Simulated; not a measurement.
A structure of In-slab on WSe2 (a run towards one local minimum of the spacing) (WSe2 trigonal-prismatic (1H); with Se of the lower layer towards In of the upper; layers strained to one cell) off equilibrium:

```yaml
crystal:
  lattice:
    - [3.28548, 0.00000, 0.00000]
    - [-1.64274, 2.84531, 0.00000]
    - [0.00000, 0.00000, 32.40100]
  atoms:
    - { symbol: Se, position: [0.66667, 0.33333, 0.27777] }
    - { symbol: W, position: [0.33333, 0.66667, 0.32962] }
    - { symbol: Se, position: [0.66667, 0.33333, 0.38147] }
    - { symbol: In, position: [0.00000, 0.00000, 0.47097] }
    - { symbol: In, position: [0.33333, 0.66667, 0.55472] }
    - { symbol: In, position: [0.66667, 0.33333, 0.63847] }
    - { symbol: In, position: [0.00000, 0.00000, 0.72222] }
```

Level of theory: PBE (plane waves to 420 eV, PAW). No spin–orbit coupling. Its k-point mesh 15×15×1, Fermi–Dirac width 0.05 eV. A dipole correction is on.

What forces act on the atoms (eV/Å, in the order given)?


```json
[
 {"atom": "Se1", "Fx": "0.000", "Fy": "0.000", "Fz": "-0.244"},
 {"atom": "W2", "Fx": "0.000", "Fy": "0.000", "Fz": "-0.172"},
 {"atom": "Se3", "Fx": "0.000", "Fy": "0.000", "Fz": "0.124"},
 {"atom": "In4", "Fx": "0.000", "Fy": "0.000", "Fz": "0.135"},
 {"atom": "In5", "Fx": "0.000", "Fy": "0.000", "Fz": "0.172"},
 {"atom": "In6", "Fx": "0.000", "Fy": "0.000", "Fz": "-0.103"},
 {"atom": "In7", "Fx": "0.000", "Fy": "0.000", "Fz": "0.088"}
]
```
